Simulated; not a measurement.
Consider this model of amorphous In₁₈Ga₁₈Zn₁₈O₇₀.

```yaml
crystal:
  lattice:
    - [11.71160, -0.10110, 0.14229]
    - [-0.10110, 12.10665, -0.30403]
    - [0.14229, -0.30403, 11.42032]
  atoms:
    - { symbol: In, position: [0.60161, 0.02472, 0.95287] }
    - { symbol: In, position: [0.38449, 0.12483, 0.57470] }
    - { symbol: In, position: [0.25409, 0.28697, 0.93452] }
    - { symbol: In, position: [0.90487, 0.08671, 0.46988] }
    - { symbol: In, position: [0.04811, 0.04469, 0.93218] }
    - { symbol: In, position: [0.04514, 0.67419, 0.52626] }
    - { symbol: In, position: [0.60524, 0.02392, 0.25520] }
    - { symbol: In, position: [0.86299, 0.01487, 0.14669] }
    - { symbol: In, position: [0.70863, 0.75768, 0.13556] }
    - { symbol: In, position: [0.75014, 0.32225, 0.33909] }
    - { symbol: In, position: [0.88276, 0.60965, 0.74028] }
    - { symbol: In, position: [0.85791, 0.83862, 0.37939] }
    - { symbol: In, position: [0.47853, 0.29976, 0.03060] }
    - { symbol: In, position: [0.09218, 0.16462, 0.67931] }
    - { symbol: In, position: [0.20156, 0.47757, 0.16423] }
    - { symbol: In, position: [0.77612, 0.58462, 0.44461] }
    - { symbol: In, position: [0.42843, 0.58282, 0.99701] }
    - { symbol: In, position: [0.87441, 0.52214, 0.14285] }
    - { symbol: Ga, position: [0.22025, 0.82128, 0.01552] }
    - { symbol: Ga, position: [0.02303, 0.43333, 0.37473] }
    - { symbol: Ga, position: [0.31550, 0.02468, 0.84463] }
    - { symbol: Ga, position: [0.52464, 0.47972, 0.46987] }
    - { symbol: Ga, position: [0.37437, 0.82587, 0.56260] }
    - { symbol: Ga, position: [0.60873, 0.59932, 0.73181] }
    - { symbol: Ga, position: [0.44022, 0.25174, 0.32974] }
    - { symbol: Ga, position: [0.33872, 0.07347, 0.12775] }
    - { symbol: Ga, position: [0.57086, 0.52382, 0.21201] }
    - { symbol: Ga, position: [0.80502, 0.32481, 0.63628] }
    - { symbol: Ga, position: [0.77517, 0.24691, 0.04994] }
    - { symbol: Ga, position: [0.07218, 0.44595, 0.67668] }
    - { symbol: Ga, position: [0.10769, 0.96692, 0.23169] }
    - { symbol: Ga, position: [0.02167, 0.24556, 0.17883] }
    - { symbol: Ga, position: [0.33085, 0.60184, 0.34917] }
    - { symbol: Ga, position: [0.56807, 0.22359, 0.75368] }
    - { symbol: Ga, position: [0.99329, 0.32630, 0.93142] }
    - { symbol: Ga, position: [0.39126, 0.42929, 0.72219] }
    - { symbol: Zn, position: [0.72734, 0.41985, 0.89782] }
    - { symbol: Zn, position: [0.56732, 0.77099, 0.39394] }
    - { symbol: Zn, position: [0.59200, 0.94081, 0.67695] }
    - { symbol: Zn, position: [0.92599, 0.88359, 0.68111] }
    - { symbol: Zn, position: [0.11365, 0.73307, 0.25752] }
    - { symbol: Zn, position: [0.72796, 0.82362, 0.85448] }
    - { symbol: Zn, position: [0.44476, 0.79281, 0.82623] }
    - { symbol: Zn, position: [0.46793, 0.84580, 0.09844] }
    - { symbol: Zn, position: [0.24863, 0.39036, 0.48936] }
    - { symbol: Zn, position: [0.15090, 0.93680, 0.50872] }
    - { symbol: Zn, position: [0.33258, 0.90804, 0.31642] }
    - { symbol: Zn, position: [0.15843, 0.56386, 0.88275] }
    - { symbol: Zn, position: [0.17590, 0.17648, 0.38706] }
    - { symbol: Zn, position: [0.64176, 0.16084, 0.49575] }
    - { symbol: Zn, position: [0.29099, 0.61573, 0.62975] }
    - { symbol: Zn, position: [0.15361, 0.79376, 0.76646] }
    - { symbol: Zn, position: [0.96486, 0.78000, 0.98500] }
    - { symbol: Zn, position: [0.83540, 0.10517, 0.78031] }
    - { symbol: O, position: [0.25473, 0.50541, 0.73882] }
    - { symbol: O, position: [0.70976, 0.98896, 0.79596] }
    - { symbol: O, position: [0.88799, 0.19004, 0.63174] }
    - { symbol: O, position: [0.32155, 0.76892, 0.70602] }
    - { symbol: O, position: [0.49668, 0.59460, 0.35551] }
    - { symbol: O, position: [0.32513, 0.95927, 0.50474] }
    - { symbol: O, position: [0.87106, 0.41833, 0.99266] }
    - { symbol: O, position: [0.72258, 0.49252, 0.25496] }
    - { symbol: O, position: [0.88193, 0.77758, 0.81022] }
    - { symbol: O, position: [0.54895, 0.36880, 0.34821] }
    - { symbol: O, position: [0.87040, 0.43638, 0.41783] }
    - { symbol: O, position: [0.84934, 0.93421, 0.53764] }
    - { symbol: O, position: [0.48829, 0.52471, 0.81476] }
    - { symbol: O, position: [0.10306, 0.32940, 0.07001] }
    - { symbol: O, position: [0.59634, 0.75008, 0.76545] }
    - { symbol: O, position: [0.12280, 0.72012, 0.92076] }
    - { symbol: O, position: [0.69436, 0.31551, 0.52170] }
    - { symbol: O, position: [0.86319, 0.68415, 0.08496] }
    - { symbol: O, position: [0.51544, 0.12547, 0.38222] }
    - { symbol: O, position: [0.25290, 0.64932, 0.22164] }
    - { symbol: O, position: [0.32401, 0.23861, 0.44844] }
    - { symbol: O, position: [0.63031, 0.55386, 0.56687] }
    - { symbol: O, position: [0.74401, 0.90926, 0.23833] }
    - { symbol: O, position: [0.71696, 0.10450, 0.09550] }
    - { symbol: O, position: [0.37558, 0.74845, 0.97695] }
    - { symbol: O, position: [0.03007, 0.50376, 0.23037] }
    - { symbol: O, position: [0.26211, 0.50979, 0.99781] }
    - { symbol: O, position: [0.73009, 0.55877, 0.82107] }
    - { symbol: O, position: [0.45576, 0.45872, 0.12062] }
    - { symbol: O, position: [0.19198, 0.92440, 0.88631] }
    - { symbol: O, position: [0.86293, 0.28116, 0.18667] }
    - { symbol: O, position: [0.76127, 0.13748, 0.36931] }
    - { symbol: O, position: [0.08887, 0.83906, 0.12476] }
    - { symbol: O, position: [0.70536, 0.30157, 0.76764] }
    - { symbol: O, position: [0.53126, 0.84169, 0.54904] }
    - { symbol: O, position: [0.39182, 0.47384, 0.55958] }
    - { symbol: O, position: [0.06565, 0.43102, 0.84334] }
    - { symbol: O, position: [0.45787, 0.95723, 0.82560] }
    - { symbol: O, position: [0.06390, 0.28345, 0.33242] }
    - { symbol: O, position: [0.39841, 0.22219, 0.17726] }
    - { symbol: O, position: [0.43812, 0.28636, 0.69424] }
    - { symbol: O, position: [0.95766, 0.98189, 0.30633] }
    - { symbol: O, position: [0.17116, 0.87281, 0.34697] }
    - { symbol: O, position: [0.08809, 0.08821, 0.50331] }
    - { symbol: O, position: [0.28290, 0.45141, 0.32851] }
    - { symbol: O, position: [0.91456, 0.93593, 0.98927] }
    - { symbol: O, position: [0.26660, 0.09589, 0.71293] }
    - { symbol: O, position: [0.06455, 0.61068, 0.70201] }
    - { symbol: O, position: [0.49285, 0.86628, 0.28108] }
    - { symbol: O, position: [0.98081, 0.71169, 0.36051] }
    - { symbol: O, position: [0.90582, 0.43886, 0.67049] }
    - { symbol: O, position: [0.22909, 0.07317, 0.25902] }
    - { symbol: O, position: [0.53360, 0.17467, 0.90074] }
    - { symbol: O, position: [0.65533, 0.34404, 0.03531] }
    - { symbol: O, position: [0.57161, 0.64614, 0.11296] }
    - { symbol: O, position: [0.09995, 0.20853, 0.86529] }
    - { symbol: O, position: [0.98783, 0.02802, 0.75542] }
    - { symbol: O, position: [0.08503, 0.83057, 0.61654] }
    - { symbol: O, position: [0.56019, 0.10388, 0.63326] }
    - { symbol: O, position: [0.86492, 0.67577, 0.57214] }
    - { symbol: O, position: [0.28344, 0.11068, 0.98302] }
    - { symbol: O, position: [0.72062, 0.71996, 0.34836] }
    - { symbol: O, position: [0.30744, 0.91070, 0.12466] }
    - { symbol: O, position: [0.87941, 0.20197, 0.92790] }
    - { symbol: O, position: [0.14278, 0.31894, 0.60916] }
    - { symbol: O, position: [0.49557, 0.02319, 0.10916] }
    - { symbol: O, position: [0.03287, 0.09671, 0.12316] }
    - { symbol: O, position: [0.10571, 0.50541, 0.49381] }
    - { symbol: O, position: [0.63491, 0.85490, 0.00380] }
    - { symbol: O, position: [0.30103, 0.69611, 0.48324] }
```

Calculation: PBE, scalar-relativistic without spin-orbit coupling (plane waves to 420 eV, PAW). Neutral PBE cell, which sets geometry, pressure and energy: sampling: a 2×2×2 Γ-centred mesh; Fermi-Dirac width 0.02 eV; no spin polarisation. The usual formal charges leave 4 electrons over, so the level spacing at the Fermi energy parts defect or band states and needn't be the band gap.

It comes from a melt-quench run on a machine-learned potential (CHGNet), relaxed afterwards by DFT. O atoms were pushed apart under 1.9 Å during the dynamics, to hinder bonds among them. The hot cell started wider than the set density and was brought back towards it in steps. It is the lowest in DFT energy of 4 quenches. It is a model cell: composition and starting density were chosen by hand, and all elements were melted together. No dispersion term was used. Its density started from a set value of 6.04 and ended at 5.77 g/cm³. The quench (nominally 83 K/ps over its main leg) was far faster than any real one, so the model tends to hold more defects than a real film. One small periodic cell is one sample of the glass; other quenches scatter about these values. Volume and shape were free in the relaxation.

Task: Give the pressure, the energy against reference phases and the spacing of the highest filled and lowest empty levels.

Result: 
| Quantity | Value |
|---|---|
| Pressure on a 2×2×2 Γ-centred mesh | -0.01 GPa |
| Largest force and stress component on that mesh (the relaxation ran on the zone centre alone) | 0.14 eV/Å and 0.0 GPa |
| Energy relative to spinel ZnGa2O4 + bixbyite In2O3 + wurtzite ZnO + tetragonal indium (lowest mix at this level among the phases computed, not always the ambient ones) | 153 meV/atom |
| Level spacing at the Fermi energy on a 2×2×2 Γ-centred mesh (PBE) | within the smearing (under twice its width) |

Task: At PBE and the zone centre, how localised are the states just below and above the Fermi level (participation number: the atoms over which a state spreads)?

Result: The highest filled state is spread over 24.1 atoms' worth, largest on In3, with weights by element (charge in smoothed Voronoi cells) O 0.53, In 0.34, Zn 0.07. The lowest empty state is spread over 65.4 atoms' worth, largest on In18, with weights by element (charge in smoothed Voronoi cells) O 0.59, In 0.27, Ga 0.07.

The spare electrons fill defect levels or the bottom of the conduction band, and the levels at the Fermi energy are partly filled.

Neighbours within In-In 3.12 Å, In-Ga 2.90 Å, In-Zn 2.90 Å, In-O 2.80 Å, Ga-Ga 2.68 Å, Ga-Zn 2.68 Å, Ga-O 2.58 Å, Zn-Zn 2.68 Å, Zn-O 2.60 Å, O-O 1.58 Å count as bonded. Two cations that share two anions don't count as bonded, nor two that share one unless they lie closer than In-In 3.04 Å, In-Ga 2.82 Å, In-Zn 2.82 Å, Ga-Ga 2.61 Å, Ga-Zn 2.61 Å, Zn-Zn 2.61 Å.
